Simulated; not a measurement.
This concerns the energy change on adding 2 Mo to slab B from Mo (bcc). Reaction: cell B + 2 Mo (bcc) → cell A. The sign is products less reactants.

Cell A: a layer of C (graphite, P6₃/mmc), 70 atoms, rectangular cell of 14.79 × 12.81 Å (189.4 Å²), symmetry Pmm2 within 0.02 Å, 1.2 Å thick under 15 Å of vacuum, in-plane vectors held at the crystal's; planes from bottom to top: Mo2C62N6; 4 C missing from the crystal's sites; added, foreign or displaced atoms, above the top plane and within the planes: Mo2N6 bound through all six N to the surrounding C, the shortest N–C bond being 1.33 Å; against B it holds 2 Mo more, on a cell with 68 atoms a plane; spin state with PBE: run without spin, k-point mesh 2×2×1.
```yaml
crystal:
  lattice:
    - [14.78994, 0.00000, 0.00000]
    - [0.00000, 12.80847, 0.00000]
    - [0.00000, 0.00000, 16.64994]
  atoms:
    - { symbol: C, position: [0.99989, 0.11042, 0.46894] }
    - { symbol: C, position: [0.08333, 0.05605, 0.46823] }
    - { symbol: C, position: [0.08333, 0.27697, 0.46518] }
    - { symbol: C, position: [0.00008, 0.22239, 0.46757] }
    - { symbol: C, position: [0.00088, 0.44444, 0.46428] }
    - { symbol: C, position: [0.08333, 0.38917, 0.46321] }
    - { symbol: C, position: [0.08333, 0.61083, 0.46321] }
    - { symbol: C, position: [0.00088, 0.55556, 0.46428] }
    - { symbol: C, position: [0.00008, 0.77761, 0.46757] }
    - { symbol: C, position: [0.08333, 0.72303, 0.46518] }
    - { symbol: C, position: [0.08333, 0.94395, 0.46823] }
    - { symbol: C, position: [0.99989, 0.88958, 0.46894] }
    - { symbol: C, position: [0.16678, 0.11042, 0.46894] }
    - { symbol: C, position: [0.25038, 0.05614, 0.47228] }
    - { symbol: C, position: [0.24954, 0.27731, 0.47142] }
    - { symbol: C, position: [0.16658, 0.22239, 0.46757] }
    - { symbol: C, position: [0.16579, 0.44444, 0.46428] }
    - { symbol: C, position: [0.24878, 0.38933, 0.47021] }
    - { symbol: C, position: [0.24878, 0.61067, 0.47021] }
    - { symbol: C, position: [0.16579, 0.55556, 0.46428] }
    - { symbol: C, position: [0.16658, 0.77761, 0.46757] }
    - { symbol: C, position: [0.24954, 0.72269, 0.47142] }
    - { symbol: C, position: [0.25038, 0.94386, 0.47228] }
    - { symbol: C, position: [0.16678, 0.88958, 0.46894] }
    - { symbol: C, position: [0.33365, 0.11111, 0.47721] }
    - { symbol: C, position: [0.41671, 0.05624, 0.48181] }
    - { symbol: C, position: [0.41473, 0.28121, 0.48901] }
    - { symbol: C, position: [0.33311, 0.22404, 0.47841] }
    - { symbol: C, position: [0.33034, 0.44299, 0.47959] }
    - { symbol: N, position: [0.41073, 0.39068, 0.49300] }
    - { symbol: N, position: [0.41073, 0.60932, 0.49300] }
    - { symbol: C, position: [0.33034, 0.55701, 0.47959] }
    - { symbol: C, position: [0.33311, 0.77596, 0.47841] }
    - { symbol: C, position: [0.41473, 0.71879, 0.48901] }
    - { symbol: C, position: [0.41671, 0.94376, 0.48181] }
    - { symbol: C, position: [0.33365, 0.88889, 0.47721] }
    - { symbol: C, position: [0.49945, 0.11290, 0.48843] }
    - { symbol: C, position: [0.58333, 0.05634, 0.48917] }
    - { symbol: C, position: [0.58333, 0.27753, 0.50937] }
    - { symbol: C, position: [0.49856, 0.22481, 0.49558] }
    - { symbol: N, position: [0.58333, 0.37592, 0.53525] }
    - { symbol: N, position: [0.58333, 0.62408, 0.53525] }
    - { symbol: C, position: [0.49856, 0.77519, 0.49558] }
    - { symbol: C, position: [0.58333, 0.72247, 0.50937] }
    - { symbol: C, position: [0.58333, 0.94366, 0.48917] }
    - { symbol: C, position: [0.49945, 0.88710, 0.48843] }
    - { symbol: C, position: [0.66722, 0.11290, 0.48843] }
    - { symbol: C, position: [0.74996, 0.05624, 0.48181] }
    - { symbol: C, position: [0.75193, 0.28121, 0.48901] }
    - { symbol: C, position: [0.66810, 0.22481, 0.49558] }
    - { symbol: N, position: [0.75593, 0.39068, 0.49300] }
    - { symbol: N, position: [0.75593, 0.60932, 0.49300] }
    - { symbol: C, position: [0.66810, 0.77519, 0.49558] }
    - { symbol: C, position: [0.75193, 0.71879, 0.48901] }
    - { symbol: C, position: [0.74996, 0.94376, 0.48181] }
    - { symbol: C, position: [0.66722, 0.88710, 0.48843] }
    - { symbol: C, position: [0.83302, 0.11111, 0.47721] }
    - { symbol: C, position: [0.91629, 0.05614, 0.47228] }
    - { symbol: C, position: [0.91713, 0.27731, 0.47142] }
    - { symbol: C, position: [0.83356, 0.22404, 0.47841] }
    - { symbol: C, position: [0.83633, 0.44299, 0.47959] }
    - { symbol: C, position: [0.91789, 0.38933, 0.47021] }
    - { symbol: C, position: [0.91789, 0.61067, 0.47021] }
    - { symbol: C, position: [0.83633, 0.55701, 0.47959] }
    - { symbol: C, position: [0.83356, 0.77596, 0.47841] }
    - { symbol: C, position: [0.91713, 0.72269, 0.47142] }
    - { symbol: C, position: [0.91629, 0.94386, 0.47228] }
    - { symbol: C, position: [0.83302, 0.88889, 0.47721] }
    - { symbol: Mo, position: [0.50516, 0.50000, 0.53002] }
    - { symbol: Mo, position: [0.66151, 0.50000, 0.53002] }
```

Cell B: a layer of C (graphite, P6₃/mmc), 68 atoms, rectangular cell of 14.79 × 12.81 Å (189.4 Å²), symmetry Pmmm within 0.02 Å, 0.0 Å thick under 16 Å of vacuum, in-plane vectors held at the crystal's; planes from bottom to top: C62N6, all atoms in one plane; 4 C missing from the crystal's sites; added, foreign or displaced atoms, within the planes: four times N bound to 2 C at 1.34–1.36 Å; two times N bound to 1 C at 1.28 Å; spin state with PBE: parallel moments, net moment 1.2 μB a cell, k-point mesh 2×2×1.
```
CELL_PARAMETERS angstrom
     14.78994     0.00000     0.00000
      0.00000    12.80847     0.00000
      0.00000     0.00000    16.00000
ATOMIC_POSITIONS crystal
  C  0.99996 0.11143 0.50010
  C  0.08311 0.05611 0.50013
  C  0.08310 0.27794 0.50019
  C  0.00008 0.22290 0.50012
  C  0.99928 0.44474 0.50014
  C  0.08312 0.38997 0.50019
  C  0.08311 0.61031 0.50015
  C  0.99928 0.55556 0.50012
  C  0.00011 0.77739 0.50006
  C  0.08314 0.72234 0.50012
  C  0.08311 0.94419 0.50011
  C  0.99997 0.88885 0.50004
  C  0.16625 0.11142 0.50020
  C  0.24949 0.05577 0.50023
  C  0.24976 0.27840 0.50025
  C  0.16612 0.22290 0.50023
  C  0.16696 0.44471 0.50022
  C  0.25131 0.38977 0.50024
  C  0.25128 0.61047 0.50019
  C  0.16696 0.55554 0.50019
  C  0.16614 0.77738 0.50014
  C  0.24978 0.72185 0.50017
  C  0.24950 0.94451 0.50020
  C  0.16626 0.88886 0.50016
  C  0.33294 0.11095 0.50024
  C  0.41605 0.05596 0.50020
  C  0.41450 0.28099 0.50022
  C  0.33228 0.22284 0.50025
  C  0.33759 0.44173 0.50023
  N  0.41512 0.38702 0.50021
  N  0.41509 0.61321 0.50022
  C  0.33760 0.55853 0.50021
  C  0.33230 0.77739 0.50019
  C  0.41454 0.71925 0.50020
  C  0.41605 0.94426 0.50017
  C  0.33293 0.88930 0.50019
  C  0.49921 0.11360 0.50015
  C  0.58311 0.05545 0.50011
  C  0.58305 0.28435 0.50015
  C  0.49780 0.22382 0.50017
  N  0.58301 0.38422 0.50021
  N  0.58314 0.61607 0.50012
  C  0.49785 0.77639 0.50015
  C  0.58318 0.71596 0.50012
  C  0.58311 0.94483 0.50009
  C  0.49923 0.88661 0.50013
  C  0.66698 0.11366 0.50007
  C  0.75016 0.05602 0.50002
  C  0.75168 0.28105 0.50005
  C  0.66839 0.22390 0.50009
  N  0.75113 0.38709 0.50006
  N  0.75113 0.61324 0.49999
  C  0.66842 0.77645 0.50002
  C  0.75173 0.71928 0.49999
  C  0.75017 0.94432 0.49999
  C  0.66700 0.88667 0.50002
  C  0.83328 0.11099 0.50003
  C  0.91673 0.05578 0.50003
  C  0.91644 0.27844 0.50008
  C  0.83392 0.22290 0.50005
  C  0.82863 0.44175 0.50006
  C  0.91495 0.38980 0.50009
  C  0.91494 0.61050 0.50005
  C  0.82865 0.55857 0.50001
  C  0.83395 0.77742 0.49997
  C  0.91647 0.72188 0.50002
  C  0.91672 0.94452 0.50000
  C  0.83329 0.88933 0.49997
```

Reference: Mo (bcc, Im-3m), 1 atom in the cell; spin state with PBE: run without spin, k-point mesh 26×26×26 on the run's own vectors. Conventional cell: a = 3.131 Å, b = 3.131 Å, c = 3.131 Å, α = 90.00°, β = 90.00°, γ = 90.00°.

Plane-wave PAW calculations with the program, its default PAW set, cutoff 420 eV. The structures are at rest with PBE+D3(BJ), within the held lattices; other levels are single points on them. Neutral cells; Fermi-Dirac smearing of at most 0.10 eV in the solids, energies taken to zero width. The lattices are those relaxed with PBE+D3(BJ), so at other levels the solids can be strained, which adds to the spread. Larger cells are relaxed from a start prepared with the learned potential CHGNet, on a coarser mesh till forces fall under 0.03 eV/Å, which some starts already meet. A dispersion term (D3(BJ), or D4 for r2SCAN) was computed beside these levels and is taken off wherever the name lacks it. Nuclei at rest; no vibrational terms. Cells are local rest points, mostly with their start's symmetry. No Hubbard U is applied. No search over spin orders was made beyond those shown: cell A was run without spin and cell B with it, so a magnetic state of A, which could make the value more negative, wasn't tried. No correction for cell size. Cell A has symmetry Pmm2 within 0.02 Å and got no random move, so less symmetric positions, which may lie lower, weren't tried.

Problem. Predict the value from PBE.

Solution. -5.44 eV, for cell B + 2 Mo (bcc) → cell A.

Problem. How does the value move with the functional?

Solution. 
```
Functional  value (eV)  less PBE
----------  ----------  --------
PBE+D3(BJ)       -4.71      0.73
```

The levels shown span 0.73 eV, from PBE (-5.44) to PBE+D3(BJ) (-4.71).
